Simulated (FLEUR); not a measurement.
Worked example: self-consistent single point of YSF (P4/nmm, 6 atoms in the cell) in FLEUR.

Computed with PBEsol, all-electron FLAPW (FLEUR), scalar-relativistic valence.

The change in words: lattice scaled by 0.98. Reference geometry:
```
YSF
1.0
    3.76469     0.00000     0.00000
    0.00000     3.76469     0.00000
    0.00000     0.00000     6.81165
Y S F
2 2 2
Direct
  0.00000   0.50000   0.22723
  0.50000   0.00000   0.77277
  0.00000   0.50000   0.64557
  0.50000   0.00000   0.35443
  0.00000   0.00000   0.00000
  0.50000   0.50000   0.00000
```

Reference input (self-consistent single point, DFT, PBEsol, all-electron FLAPW (FLEUR), scalar-relativistic valence): Kmax = 3.9 1/bohr; GmaxXC = 13.7 1/bohr; xcFunctional = PBEs; jspins = 1; l_soc = F; mode = hist; fermiSmearingEnergy = 0.0001 Htr; mesh (inpgen div1-3) = 6 6 4; inpgen gamma flag = true; Gmax = 13.7 1/bohr; numbands = 0; maxIterBroyd = 15. This run's input differs from it in these lines:

```diff
@@ -5,4 +5,4 @@
 0.0000000000 1.0000000000 0.0000000000
-0.0000000000 0.0000000000 1.8093529107
-7.1142311544
+0.0000000000 0.0000000000 1.8093530240
+6.9719461156
 1.0 1.0 1.0
@@ -48,5 +48,5 @@
          <bravaisMatrix>
-            <row-1>    7.1142311543999996     0.0000000000000000     0.0000000000000000</row-1>
-            <row-2>    0.0000000000000000     7.1142311543999996     0.0000000000000000</row-2>
-            <row-3>    0.0000000000000000     0.0000000000000000    12.8721548466062607</row-3>
+            <row-1>    6.9719461155999998     0.0000000000000000     0.0000000000000000</row-1>
+            <row-2>    0.0000000000000000     6.9719461155999998     0.0000000000000000</row-2>
+            <row-3>    0.0000000000000000     0.0000000000000000    12.6147117874259127</row-3>
          </bravaisMatrix>
```

Log, with long lists cut:

```
 Iteration:     1   Distance:      10.30057599 me/bohr^3
 Iteration:     2   Distance:       9.05338903 me/bohr^3
 Iteration:     3   Distance:       4.22546776 me/bohr^3
 Iteration:     4   Distance:       3.15909335 me/bohr^3
 Iteration:     5   Distance:       0.81865982 me/bohr^3
   [... 10 lines left out ...]
 Iteration:    16   Distance:       0.00009504 me/bohr^3
 Iteration:    17   Distance:       0.00005026 me/bohr^3
 Iteration:    18   Distance:       0.00001284 me/bohr^3
 Iteration:    19   Distance:       0.00000496 me/bohr^3
 Reset of history
 Run finished successfully
 Stop message:
   Structural relaxation: new displacements generated

[file out, last iteration]
             iter=     20
[...]
          total density-effective poten   -1.2510537882E+04
          total charge density-energy d   -2.8591100683E+02
 Updated energy parameters for spin:           1
[...]
 fermi energy and band-weighting factors:

[...]
FERMIE:
          first approx. to ef    (T=0)  :   0.312298 htr   (energy of the highest occ. eigenvalue)
          number of occ. states  (T=0)  :        720
          first approx. to seigv (T=0)  :  -9.463352 htr
          sum of weights of occ. states :  24.000000
          sum of semicore charge        :   0.000000 e
FERHIS:  Fermi-Energy by histogram:
          bandgap                     :   0.038264 htr
   [... lines left out ...]
          charge neutrality (T=0)     :   0.000000    (zero if the highest occ. eigenvalue is "entirely" occupied)
 Direct bandgap for spin            1 :    3.8263985891513808E-002  Htr
 ---->    free energy=                     -7764.3065617447 htr
   [... lines left out ...]
 TOTAL FORCE FOR ATOM TYPE=  1  X= -1.743   Y=  1.743   Z=  2.866
                       FX_TOT= 0.000000 FY_TOT= 0.000000 FZ_TOT=-0.000963
 TOTAL FORCE FOR ATOM TYPE=  2  X= -1.743   Y=  1.743   Z= -4.471
                       FX_TOT= 0.000000 FY_TOT= 0.000000 FZ_TOT=-0.004597
 TOTAL FORCE FOR ATOM TYPE=  3  X= -1.743   Y= -1.743   Z=  0.000
                       FX_TOT= 0.000000 FY_TOT= 0.000000 FZ_TOT= 0.000000
```

The run converged in 19 iterations. FLEUR gives forces in its relaxation mode, with a further iteration, so its stop message speaks of a relaxation. Against the reference run the free energy rises by 8.1 meV/atom, the largest force goes from 0.119 to 0.236 eV/Å and the gap on the mesh goes from 1.209 to 1.041 eV.

The starting cell comes from a database of computed structures (which also holds hypothetical and non-ambient phases and stackings), without a prior relaxation at this level. Its lattice was rescaled by a random factor within 2.5 % of one. For this run, on top of that: lattice scaled by 0.98. Values depend on the basis (sphere radii, cutoffs, local orbitals), which need not be converged.

Cost on one core of a shared machine: roughly 3 min.
